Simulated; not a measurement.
For NbSi2 (P6₂22, No. 180), PBE-D3(BJ) (PAW) gives:

```
Item                       Result
-------------------  ------------
lattice parameter a       4.750 Å
lattice parameter c       6.547 Å
```

What does r²SCAN+rVV10 (PAW) give for the same quantities?


- lattice constant a: 4.787 Å (grows by 0.8 %)
- lattice parameter c: 6.573 Å (increases by 0.4 %)

Changes are worked out from the printed values.

Unless a cell is named, each level is at its own relaxed cell (PBE-D3(BJ) 14.22, r²SCAN+rVV10 14.50 Å³/atom).

The program's density-functional and Hartree–Fock values are scalar-relativistic unless marked +SOC, with PAW data made under PBE.
